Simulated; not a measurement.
Worked example: self-consistent single point of a (001) slab of LaB6 (cut from a parent of space group no. 221; 14 atoms in the cell) in the unnamed code.

Level of theory: LDA (PW92), PAW files made with PBE (plane waves; the unnamed code).

```yaml
crystal:
  lattice:
    - [4.07454, 0.00000, 0.00000]
    - [0.00000, 4.07454, 0.00000]
    - [0.00000, 0.00000, 17.05900]
  atoms:
    - { symbol: La, position: [0.00000, 0.00000, 0.41482] }
    - { symbol: La, position: [0.00000, 0.00000, 0.65824] }
    - { symbol: B, position: [0.80012, 0.50000, 0.29310] }
    - { symbol: B, position: [0.19988, 0.50000, 0.29310] }
    - { symbol: B, position: [0.50000, 0.80012, 0.29310] }
    - { symbol: B, position: [0.50000, 0.19988, 0.29310] }
    - { symbol: B, position: [0.50000, 0.50000, 0.36616] }
    - { symbol: B, position: [0.50000, 0.50000, 0.46347] }
    - { symbol: B, position: [0.80012, 0.50000, 0.53653] }
    - { symbol: B, position: [0.19988, 0.50000, 0.53653] }
    - { symbol: B, position: [0.50000, 0.80012, 0.53653] }
    - { symbol: B, position: [0.50000, 0.19988, 0.53653] }
    - { symbol: B, position: [0.50000, 0.50000, 0.60958] }
    - { symbol: B, position: [0.50000, 0.50000, 0.70690] }
```

Reference input (self-consistent single point, DFT, LDA (PW92), plane waves, PAW files made with PBE): basis.ecutwfc = 420 eV; kpoints.mp_grid.grid = 11 11 1; hamiltonian.xc = lda; hamiltonian.pseudopotentials = {kind: paw} (the program's default PAW files); scf.occupations.method = gaussian; scf.occupations.width = 0.136 eV. This run's input differs from it in these lines:

Unnamed-code input:
```diff
@@ -26,3 +26,6 @@
   xc: lda
-  pseudopotentials: { paw: { folder: ./paw }, kind: paw }
+  pseudopotentials: { paw: { folder: ./paw }, kind: paw_fr }
+magnetization:
+  noncollinear: true
+  spin_orbit: false
 scf:
```

Output (repeated stretches shortened):

```
SCF iter   1: F=—  HF=-13961.215063 eV  |F-HF|=—  |Δ(HF+E_count)|=         —  Δρ=7.59e-2  dr2=1.21e2  dr2_m=0.00e0 (ungated)  ethr=3.10e-3  |M|=0.00e0 ∫|m|=0.00e0 μB  |m|>n=0.0e0 m-floor=0.0e0 τ_xc=0.0e0  β_m=0.30  ⟨swp⟩=9.9  Hψ=11670  notcnv=0  defer=16
all-band conjugate gradients solve this SCF's bands
preconditioner: auto → none
   [... lines left out ...]
SCF iter  18: F=—  HF=-13949.382558 eV  |F-HF|=—  |Δ(HF+E_count)|=   7.55e-8  Δρ=2.88e-6  dr2=1.18e-7  dr2_m=0.00e0 (ungated)  ethr=2.96e-9  |M|=0.00e0 ∫|m|=0.00e0 μB  |m|>n=0.0e0 m-floor=0.0e0 τ_xc=0.0e0  β_m=0.42  ⟨swp⟩=1.7  Hψ=1648  notcnv=0  defer=402
SCF iter  19: F=-13949.382558 eV  HF=-13949.382558 eV  |F-HF|=1.94e-8  |Δ(HF+E_count)|=   2.50e-9  Δρ=1.09e-6  dr2=2.09e-8  dr2_m=0.00e0 (ungated)  ethr=1.72e-10  |M|=0.00e0 ∫|m|=0.00e0 μB  |m|>n=0.0e0 m-floor=0.0e0 τ_xc=0.0e0  ⟨swp⟩=21.1  Hψ=14171  notcnv=0
SCF 1 converged in 19 iterations: F = -13949.382558 eV  dr2 = 2.09e-8
Magnetization: |M| = 0.0000 μB,  M = (+0.0000, +0.0000, +0.0000) μB
Absolute magnetization: 0.0000 μB (∫|m|)
  site 0: m = (+0.0000, +0.0000, +0.0000) μB, |m| = 0.0000 μB  (R = 1.24 Å)
  site 1: m = (+0.0000, +0.0000, +0.0000) μB, |m| = 0.0000 μB  (R = 1.24 Å)
  site 2: m = (+0.0000, +0.0000, +0.0000) μB, |m| = 0.0000 μB  (R = 0.67 Å)
  site 3: m = (+0.0000, +0.0000, +0.0000) μB, |m| = 0.0000 μB  (R = 0.67 Å)
  site 4: m = (+0.0000, +0.0000, +0.0000) μB, |m| = 0.0000 μB  (R = 0.67 Å)
  site 5: m = (+0.0000, +0.0000, +0.0000) μB, |m| = 0.0000 μB  (R = 0.67 Å)
  site 6: m = (+0.0000, +0.0000, +0.0000) μB, |m| = 0.0000 μB  (R = 0.68 Å)
  site 7: m = (+0.0000, +0.0000, +0.0000) μB, |m| = 0.0000 μB  (R = 0.68 Å)
   [... lines left out ...]
Free energy (F): -13949.382558 eV
Fermi energy:    2.793448 eV
   [... lines left out ...]
  atom  14  B     -0.00000000     0.00000000    -0.66299910
--- Stress (GPa, compression-positive) ---
       -1.799844       0.000000       0.000000
        0.000000      -1.799844       0.000000
        0.000000       0.000000      -2.910862
  P = ⅓ Tr σ = -2.1702 GPa (-21.702 kbar)
  The stress holds the Pulay correction. Without it, at fixed plane waves, as pw.x and ABINIT print it: P = -2.2504 GPa
```

The run converged in 19 iterations. No starting moments were set, so the magnetisation was held at zero: the zero moments are imposed, not a test for magnetism. Against the reference run the largest force stays at 1.331 eV/Å.

The starting cell comes from a database of computed structures (which also holds hypothetical and non-ambient phases and stackings), without a prior relaxation at this level. The slab is cut from that crystal, and its faces are unrelaxed. Its lattice was rescaled in the plane by a random factor within 2.5 % of one. The two faces of this cut differ, and no dipole correction was used. Forces in this geometry exceed 1 eV/Å.

Cost on one core of a shared machine: roughly 90 s.
